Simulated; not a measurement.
The slab is beta-cristobalite SiO2(100) with geminal silanols, 2x2 cell, lowest Si atoms H-capped and held; cell 10.3 x 10.3 Å; in-plane lattice constant set by hand; about 5 Å thick over the host's atoms, 20 atoms held. Level of theory: PBE-D3(BJ) (plane waves to 420 eV, PAW). k mesh 1 x 1 x 1. The slab states were run without spin polarisation. No spin-orbit coupling. Slab thickness, cell and mesh are as stated and are not converged limits. Energies are static: no zero-point or thermal part. Each state was relaxed from one prepared geometry.

End state of this step: TMI exchanges a ligand with a surface O-H group and alkane forms. Atoms near the product:

```
atom    x (Å)  y (Å)   z (Å)
------  -----  -----  ------
Si(2)   5.325  0.347   5.757
Si(3)   5.203  5.574   5.723
O(40)   1.404  5.071   6.703
H(41)   2.321  5.379   6.489
O(44)   4.194  0.510   6.922
H(45)   3.234  0.464   6.679
O(48)   6.520  5.183   6.668
H(49)   6.446  4.342   7.143
O(50)   3.906  6.018   6.575
H(51)   3.043  3.993   8.598
In(a0)  3.848  7.521   8.041
C(a1)   3.946  3.547   9.029
H(a2)   4.730  4.308   9.128
H(a3)   3.724  3.134  10.019
H(a4)   4.290  2.741   8.371
C(a5)   1.789  7.799   8.565
H(a6)   1.489  6.947   9.188
H(a7)   1.636  8.724   9.135
H(a8)   1.170  7.763   7.662
C(a9)   5.876  7.935   8.630
H(a10)  5.976  8.977   8.956
H(a11)  6.133  7.282   9.473
H(a12)  6.561  7.685   7.810
```

Q: What energy does it take to move CH4 into the gas, one a cell, with the surface relaxed behind it, and what are its closest contacts before it leaves?

A: 0.19 eV. Its closest contacts to the rest of the cell: H(a2)...H(49) 2.62 Å, H(51)...H(41) 2.63 Å, H(a4)...O(44) 2.66 Å.

Here TMI is trimethylindium. The cristobalite slab is an idealised model of a hydroxylated silica surface, not a relaxed bulk phase.
